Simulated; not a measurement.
Band offsets of AgBr less AgCl at a (110) junction, both in the rock salt type on the lattice of AgCl, plain interfaces, from a 7/7 superlattice relaxed at PBE. Every level ran on that geometry; hybrids on coarser meshes.

Levels used, each named beside its values: PBE (plane waves to 420 eV, PAW); HSE06 (plane waves to 420 eV, PAW). Geometries and values that name no level are of the first. No spin–orbit coupling; PBE gaps are too small against experiment. Its k-point mesh 6×4×1, Fermi–Dirac width 0.01 eV. HSE06 ran on meshes of its own (5×4×5, 4×3×1); its edges and gaps are taken over the mesh and over extra points off it, mostly where PBE has its edges.

```csv
level,valence offset (eV),conduction offset (eV),alignment
PBE,+0.29,-0.12,type I
"HSE06 edges, PBE line-up",(withheld),(withheld),(withheld)
HSE06,(withheld),(withheld),–
```

Q: What belongs in the gaps?

A: 
- HSE06 edges, PBE line-up, valence offset (eV): +0.44
- HSE06 edges, PBE line-up, conduction offset (eV): -0.16
- HSE06 edges, PBE line-up, alignment: type I
- HSE06, valence offset (eV): +0.45
- HSE06, conduction offset (eV): -0.15

Against the last row, PBE's valence offset differs by -0.16 eV and its conduction offset by +0.03 eV (PBE less that row).
